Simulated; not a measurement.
ZnS (P6_3mc): band-edge transport data

Given:

```
CELL_PARAMETERS angstrom
      3.78228     0.00000     0.00000
     -1.89114     3.27555     0.00000
      0.00000     0.00000     6.20802
ATOMIC_POSITIONS crystal
  Zn 0.33333 0.66667 0.00041
  Zn 0.66667 0.33333 0.50041
  S  0.33333 0.66667 0.37459
  S  0.66667 0.33333 0.87459
```

All values below come from r2SCAN, rigid bands (plane waves, PAW, scalar-relativistic). Condition of this run: functional r2SCAN on the same cell. Cell: cell and atoms relaxed with PBEsol.

| Property | Value |
|---|---|
| band gap | 2.86 eV |
| electron conductivity mass (300 K, dilute) | 0.22 (x), 0.22 (y), 0.189 (z) mₑ |
| hole conductivity mass (300 K, dilute) | 0.94 (x), 0.94 (y), 1.47 (z) mₑ |
| effective density of states N_c (300 K) | 2.3e18 cm⁻³ |
| effective density of states N_v (300 K) | 5.7e19 cm⁻³ |
| density-of-states mass, electrons | 0.20 mₑ |
| density-of-states mass, holes | 1.72 mₑ |
| Seebeck coefficient, n-type 1e19 cm⁻³, 300 K | -119 μV/K |
| Seebeck coefficient, p-type 1e19 cm⁻³, 300 K | 366 μV/K |

Rigid bands; masses and Seebeck coefficients take one relaxation time τ for all states and one kind of carrier; polarons and phonon drag are left out. Spin-orbit coupling is left out; where it splits the top of the valence band, N_v and the p-type Seebeck coefficient come out somewhat high without it. Geometry: cell and atoms relaxed with PBEsol.

ZnS (P6_3mc) is not the form stable at room temperature and pressure; it is a metastable, high-pressure, high- or low-temperature or hypothetical form.
